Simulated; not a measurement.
Response to strain in ZrO2

Consider ZrO$_{2}$ in the fluorite structure (space group Fm-3m, No. 225).

```
CELL_PARAMETERS angstrom
      0.00000     2.55794     2.55794
      2.55794     0.00000     2.55794
      2.55794     2.55794     0.00000
ATOMIC_POSITIONS crystal
  Zr 0.00000 0.00000 0.00000
  O  0.25000 0.25000 0.25000
  O  0.75000 0.75000 0.75000
```

Cartesian axes are those of the cell as printed.

Strains are applied to the cell and any free atomic positions relax; under biaxial strain the out-of-plane vector relaxes too.

Levels (PAW): PBE (420 eV, spin-orbit coupling left out); r2SCAN (500 eV, scalar-relativistic without spin-orbit coupling); HSE06 (420 eV, no SOC); PBE+SOC (420 eV, spin-orbit coupling included).

Band gaps by level, all at the geometries relaxed with PBE:

| case | PBE | r2SCAN | HSE06 | PBE+SOC |
|---|---|---|---|---|
| base | 3.32 eV | 3.84 eV | 4.93 eV | 3.32 eV |
| biaxial strain +1.56 %, plane normal [110], relaxed out of plane | 3.15 eV | 3.66 eV | 4.74 eV | 3.15 eV |
| biaxial strain +3.19 %, plane normal [111], relaxed out of plane | 3.27 eV | 3.78 eV | 4.86 eV | 3.27 eV |
| isotropic strain +1.19 % | 3.22 eV | 3.72 eV | 4.81 eV | 3.22 eV |
| isotropic strain +5.38 % | 2.86 eV | 3.32 eV | 4.38 eV | 2.86 eV |
| tensor shear ε_yz = −2.16 % | 3.31 eV | 3.83 eV | 4.92 eV | 3.32 eV |

A biaxial case was relaxed in a doubled cell and then solved in the primitive one. Single points use the geometry relaxed with PBE. HSE06 was sampled on its mesh, a few special points and the semilocal edge points, so its gap is an upper bound. The spin-orbit shifts are approximate. Stability against distortions was not tested. This is not the structure that ZrO2 has at room temperature and ambient pressure.
